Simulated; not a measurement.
The parent structure is IrO2 in the rutile structure (space group P4_2/mnm, No. 136; a = 4.488 Å, c = 3.162 Å).

All numbers come from DFT with r2SCAN, PAW potentials and a 500 eV plane-wave cutoff, no spin-orbit coupling, earlier PAW set.

Before the change:

| Item | Result |
|---|---|
| Band gap | zero |

Perturbation: Si takes the place of Ir on all its sites; the structure is relaxed again.

Task: What happens to the band gap?

Result: The band gap becomes 6.53 eV (base: zero).

Task: What does the calculation give for the valence-band top at Γ after the change?

Result: The valence-band top at Γ (three highest levels, from the VBM) amounts to 0.00, -0.88, -0.88 eV.

Stability against distortions was not tested. No Hubbard U is applied, and correlation can decide whether such a compound is a metal. All final runs are without spin polarisation.
